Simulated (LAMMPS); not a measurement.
MD from the crystal across the composition of HfO2 (fluorite) with a share x of Hf sites La and one O vacancy for every two La, which keeps the cell neutral; all at 1000 K and zero pressure.

Computed with classical MD, Buckingham potential of Lewis and Catlow, J. Phys. C 18, 1149 (1985), first set, used with rigid ions (no shells), PPPM sums, short-range terms cut at 10 Å, modified for these runs by an r^-4 repulsive force inside the short-range force's maximum; code LAMMPS.

| x | volume | state | enthalpy | T (K) |
|---|---|---|---|---|
| 0.08 | 11.7099 ± 0.0006 Å³/atom | crystal; no diffusion seen in 100 ps | -35.8910 ± 0.0003 eV/atom | 1000 |
| 0.16 | 12.1831 ± 0.0004 Å³/atom | crystal with O moved off the starting sites; no diffusion seen in 100 ps | -35.0803 ± 0.0007 eV/atom | 1000 |
| 0.3 | 13.111 ± 0.005 Å³/atom | crystal with O moved off the starting sites; no diffusion seen in 100 ps | -33.593 ± 0.002 eV/atom | 1000 |

Caution: the potential ionic pair potential lewis1985a is fitted to static crystal properties with a polarisable anion, which is rigid here.

Caution: the random arrangement on this lattice is imposed, and need not be a phase that exists in equilibrium.

Caution: a run this short can hold a crystal over, or a liquid under, the potential's own melting point, which these runs don't give.

Caution (row 0.3): enthalpy drifts during the constant-pressure average: a transition or slow ageing; fluctuation values are void.

States go by the mean squared displacement: a species diffuses where it passes 1.5 Å², still rises and gives D over 1e-6 cm²/s; a crystal has left its structure where atoms lie 0.35 Å off their sites on average or a cubic box changes its shape by 3 %, or the axial ratios of another lie 8 % off the starting cell's, which the potential's own relaxation can also do.

Enthalpies count from separated ions, not from the elements. Errors shown are sampling errors alone.
